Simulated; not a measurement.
Si₃N₄, hypothetical cubic polymorph of willemite-II type (space group I-43d, No. 220), not the known α, β or spinel-type γ phase

```
Si3N4
1.0
   -3.22738     3.22738     3.22738
    3.22738    -3.22738     3.22738
    3.22738     3.22738    -3.22738
N Si
8 6
Cartesian
  1.81213   1.81213   1.81213
  0.19844  -0.19844   3.02893
  1.41525   4.64262  -1.41525
  3.02893   0.19844  -0.19844
 -1.41525   1.41525   4.64262
  0.19844   0.19844   0.19844
  4.64262  -1.41525   1.41525
 -0.19844   3.02893   0.19844
  2.42053   3.22738  -1.61369
 -1.61369   2.42053   3.22738
  0.80684   3.22738   1.61369
  1.61369   0.80684   3.22738
  3.22738  -1.61369   2.42053
  3.22738   1.61369   0.80684
```

Calculations: unnamed code, PBEsol, PAW, cutoff 420 eV, spin-orbit coupling left out. Γ-centred 6×6×6 mesh, Fermi–Dirac width 0.05 eV.

| Property | Result |
|---|---|
| Volume per atom | 9.60 Å³ |
| Density | 3.46 g/cm³ |
| Band gap | 3.97 eV, indirect, k = (0, 1/3, 1/3) in the run's primitive reciprocal basis → Γ–H (50 % along) |
| Electron mass | 0.75 mₑ along k, 0.50 mₑ across |
| Total energy | -483.759 eV/atom (σ→0; compares only within this code and set-up) |

Effective masses come from finite differences of ±0.01 Å⁻¹. Along k means along the line from Γ to the band edge. No phonon test of stability was made.
